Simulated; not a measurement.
Consider the following.

```yaml
crystal:
  lattice:
    - [2.93674, 0.00000, 0.00000]
    - [-1.46837, 2.54330, 0.00000]
    - [0.00000, 0.00000, 4.67021]
  atoms:
    - { symbol: Ti, position: [0.33333, 0.66667, 0.75000] }
    - { symbol: Ti, position: [0.66667, 0.33333, 0.25000] }
```

No spin polarisation.

Method: r2SCAN/PAW, spin-orbit coupling left out, earlier PAW set. Γ-centred 23×23×13 mesh, Fermi–Dirac width 0.1 eV.

**Question.** What is the computed band gap?

**Answer.** Zero.

**Question.** Predict the pressure (mean of the normal stresses, compression positive).

**Answer.** -0.7 GPa.

**Question.** Estimate the space group.

**Answer.** P6_3/mmc (No. 194).

The cells carry an imposed strain or load. No phonon test of stability was made. All final runs are without spin polarisation. The cell was made from Ti in the hcp (Mg type) structure (space group P6_3/mmc, No. 194) by this change: uniaxial strain ε_zz = +0.63 %.
